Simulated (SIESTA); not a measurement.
Worked example: relaxation of the atoms of Fe2Ge (P6mm, 3 atoms in the cell) in SIESTA.

Computed with SIESTA with LDA PW92, numerical atomic orbitals DZP, PseudoDojo LDA standard norm-conserving potentials (rewritten from UPF to PSML).

The change in words: one atom moved by 0.15 angstrom; MD.TypeOfRun: default → FIRE; MD.Steps: default → 40; MD.MaxForceTol: default → 0.001 eV/Ang. Reference geometry:
```
Fe2Ge
1.0
    4.17612     0.00000     0.00000
   -2.08806     3.61663     0.00000
    0.00000     0.00000     2.63435
Fe Ge
2 1
Direct
  0.66667   0.33333   0.50000
  0.33333   0.66667   0.50000
  0.00000   0.00000   0.00000
```
Moments meant for the start (each program seeds them in its own way; μB, in the order of the atoms Fe Fe Ge): 4.0 4.0 0.0.

Reference input (self-consistent single point, DFT, LDA PW92, numerical atomic orbitals DZP, PseudoDojo LDA standard norm-conserving potentials (rewritten from UPF to PSML)): XC.functional = LDA; XC.authors = PW92; potentials = PseudoDojo LDA standard; PAO.BasisSize = DZP; PAO.EnergyShift = 0.01 Ry; MeshCutoff = 300 Ry; kgrid.MonkhorstPack = 4 4 6; OccupationFunction = FD; ElectronicTemperature = 100 meV; Spin = polarized; DM.InitSpin = [1 +4.00, 2 +4.00, 3 +0.00]; MaxSCFIterations = 150. This run's input differs from it in these lines:

```diff
@@ -20,3 +20,3 @@
     -0.000003316    4.556290702    2.489099063  1
-     0.000000000    0.000000000    0.000000000  2
+     0.000000000    0.000000000    0.283458601  2
 %endblock AtomicCoordinatesAndAtomicSpecies
@@ -48,2 +48,5 @@
 Diag.ParallelOverK           true
+MD.TypeOfRun                 FIRE
+MD.Steps                     40
+MD.MaxForceTol               0.001 eV/Ang
 WriteForces                  true
```

The program printed (abridged):

```
        iscf     Eharris(eV)        E_KS(eV)     FreeEng(eV)     dDmax    Ef(eV) dHmax(eV)
   scf:    1    -9208.663346    -9232.946685    -9233.010857  0.471365 -2.199166 13.082975
     spin moment: {S} , |S| = {        0.0        0.0    6.21372 }     6.21372
   scf:    2    -9241.071684    -9237.471021    -9237.542138  0.097771 -2.841885  7.949100
     spin moment: {S} , |S| = {        0.0        0.0    6.04328 }     6.04328
   scf:    3    -9239.840172    -9239.811180    -9239.885698  0.408938 -3.629049  3.531936
     spin moment: {S} , |S| = {        0.0        0.0    5.38912 }     5.38912
   [... lines left out ...]
     spin moment: {S} , |S| = {        0.0        0.0    4.90897 }     4.90897
   scf:   14    -9240.084445    -9240.084458    -9240.192384  0.000038 -3.874318  0.002042
     spin moment: {S} , |S| = {        0.0        0.0    4.90876 }     4.90876
   scf:   15    -9240.084373    -9240.084415    -9240.192384  0.000169 -3.874358  0.000597
     spin moment: {S} , |S| = {        0.0        0.0    4.90792 }     4.90792
   scf:   16    -9240.084437    -9240.084426    -9240.192384  0.000032 -3.874335  0.000516
     spin moment: {S} , |S| = {        0.0        0.0    4.90809 }     4.90809
SCF Convergence by DM+H criterion
max |DM_out - DM_in|         :     0.0000315070
max |H_out - H_in|      (eV) :     0.0005160071
SCF cycle converged after 16 iterations

Using DM_out to compute the final energy and forces

siesta: E_KS(eV) =            -9240.0844

siesta: E_KS - E_eggbox =     -9240.0844

siesta: Atomic forces (eV/Ang):
     1   -0.000021    0.000014   -0.017772
   [... lines left out ...]
outcell: Cell volume (Ang**3)        :     39.7878
        iscf     Eharris(eV)        E_KS(eV)     FreeEng(eV)     dDmax    Ef(eV) dHmax(eV)
siesta: FreeEng =     -9240.803450
siesta: Cell volume =         39.787805 Ang**3
siesta:        -169.48379649       -170.52204200  kBar
   [... lines left out ...]
   2  6.593   0.939   0.180  -0.051   0.997   1.005   0.997   0.140   0.145
              0.140   0.542   0.370   0.561   0.370   0.542  -0.067  -0.039

             -0.072  -0.039  -0.067

Species: Ge
Atom  Qatom  Qorb
               4s      4s      4py     4pz     4px     4py     4pz     4px
               3dxy    3dyz    3dz2    3dxz    3dx2-y2 4dxy    4dyz    4dz2
               4dxz    4dx2-y2
   3  7.638   0.700   0.042   0.477   0.187   0.477   0.034   0.106   0.034
              1.005   1.008   1.003   1.008   1.005   0.138   0.097   0.083

              0.097   0.138

mulliken: Qtot =       20.676

Mulliken Atomic Populations:
Atom #   charge [q] valence [e]      Sz [e]  Species
     1     0.476938   15.523062    2.631135  Fe
     2     0.572479   15.427521    2.242353  Fe
     3    -1.049417   15.049417   -0.225943  Ge
 Total     0.000000                4.647545
```

The relaxation ended unconverged. 

The starting cell comes from a database of computed structures (which also holds hypothetical and non-ambient phases and stackings), without a prior relaxation at this level. Its lattice was rescaled by up to half a per cent. For this run, on top of that: one atom moved by 0.15 angstrom. Values carry the incompleteness of an atom-centred basis.

Cost on one core of a shared machine: roughly 10 min.
